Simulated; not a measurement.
Start of a relaxation of zinc blende GaSb, (111) cell, strained to InSb (held in plane at the lattice of InSb):

```xyz
6
Lattice="4.6925 0.0000 0.0000 -2.3462 4.0638 0.0000 0.0000 0.0000 10.2824" Properties=species:S:1:pos:R:3 pbc="T T T"
Ga     0.0000     0.0000     0.0000
Sb     0.0000     0.0000     2.5706
Ga     0.0000     2.7092     3.4275
Sb     0.0000     2.7092     5.9981
Ga     2.3462     1.3546     6.8549
Sb     2.3462     1.3546     9.4255
```

Calculation: PBE (plane waves to 420 eV, PAW). No spin–orbit coupling. Its k-point mesh 9×9×3, Fermi–Dirac width 0.01 eV.

Held fixed: cell quantities a, b, angles; free forces relaxed under 0.01 eV/Å.

Q: What does it relax into, and how much energy is released?

A: The energy falls by 0.145 eV, and the end has space group R3m, which the start had and the run cannot lower.

```xyz
6
Lattice="4.6925 0.0000 0.0000 -2.3462 4.0638 0.0000 0.0000 0.0000 10.4659" Properties=species:S:1:pos:R:3 pbc="T T T"
Ga     0.0000     0.0000    -0.0439
Sb     0.0000     0.0000     2.6604
Ga     0.0000     2.7092     3.4447
Sb     0.0000     2.7092     6.1491
Ga     2.3462     1.3546     6.9334
Sb     2.3462     1.3546     9.6377
```
